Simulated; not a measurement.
## SmIn3 (Pm-3m, No. 221)

Computed with PBEsol (PAW).

Numerical settings: plane-wave cutoff 500 eV, 12×12×12 k mesh, Fermi–Dirac smearing 0.1 eV, spin-polarised start, scalar-relativistic PAW data made under PBE.

Cell (relaxed at this level):

In3Sm has the cubic space group Pm-3m (No. 221), the Cu3Au type structure, Pearson symbol cP4. Cell: a = 4.633 Å, b = 4.633 Å, c = 4.633 Å, α = 90.00°, β = 90.00°, γ = 90.00°. Sm on 1a is surrounded by 12 In at 3.276 Å and 6 Sm at 4.633 Å. In on 3c sees 8 In at 3.276 Å and 4 Sm at 3.276 Å (cuboctahedral). (Neighbours: up to the widest gap in distance over summed covalent radii, below 1.35, at either atom.)

- magnetic moment (largest site, within a sphere): 5.63 μB
- band gap: zero (no gap)

Note: the magnetic order was assumed to be ferromagnetic (one Sm per cell), not searched for or taken from measurement, and the real compound orders antiferromagnetically at low temperature; the 4f shell is treated without U or exact exchange, so its levels and filling can be wrong.

Moments are spin moments.

Spin–orbit coupling is not included.

Computed values are for the static lattice.

The program is a code for electronic structure.
